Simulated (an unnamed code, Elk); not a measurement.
An Elk input for a self-consistent single point of NiN (P6_3mc, 4 atoms in the cell) (DFT, LDA (PW92), all-electron FP-LAPW, Elk's shipped species files, default APW+lo basis):

```
tasks
  0

swidth
  0.00367493

maxscl
  100

scale
  5.732427418

avec
    1.0000000000    0.0000000036    0.0000000000
   -0.5000000031    0.8660254020    0.0000000000
    0.0000000000    0.0000000000    1.6715049362

atoms
  2
  'Ni.in'
  2
  0.3333333333  0.6666666667  0.3730500000    0.0 0.0 0.0
  0.6666666667  0.3333333333  0.8730500000    0.0 0.0 0.0
  'N.in'
  2
  0.3333333333  0.6666666667  0.0019600000    0.0 0.0 0.0
  0.6666666667  0.3333333333  0.5019600000    0.0 0.0 0.0

ngridk
  16 16 9
```

Problem. Give the unnamed-code input for the same structure, mesh, smearing and functional.

Solution. One input that does it (others would too):

Unnamed-code input:
```yaml
# NiN
crystal:
  lattice:
    - [3.033470, 0.000000, 0.000000]
    - [-1.516735, 2.627062, 0.000000]
    - [0.000000, 0.000000, 5.070460]
  atoms:
    - { symbol: Ni, position_ang: [-0.000002, 1.751376, 1.891535] }
    - { symbol: Ni, position_ang: [1.516737, 0.875686, 4.426765] }
    - { symbol: N, position_ang: [-0.000002, 1.751376, 0.009938] }
    - { symbol: N, position_ang: [1.516737, 0.875686, 2.545168] }
kpoints:
  mp_grid: { grid: [16, 16, 9] }
hamiltonian:
  xc: lda
  pseudopotentials: { paw: { folder: ./paw }, kind: paw }
scf:
  occupations: { method: fermi_dirac, width: 0.1 }
output:
  forces: true
  eigenvalues: true
  stress: true
```

Basis, cutoffs, solver keys and any potentials are the target program's own. This input uses DFT, LDA (PW92), plane waves, PAW files made with PBE. LDA parametrisations can differ slightly between programs.

The starting cell comes from a database of computed structures (which also holds hypothetical and non-ambient phases and stackings), without a prior relaxation at this level.
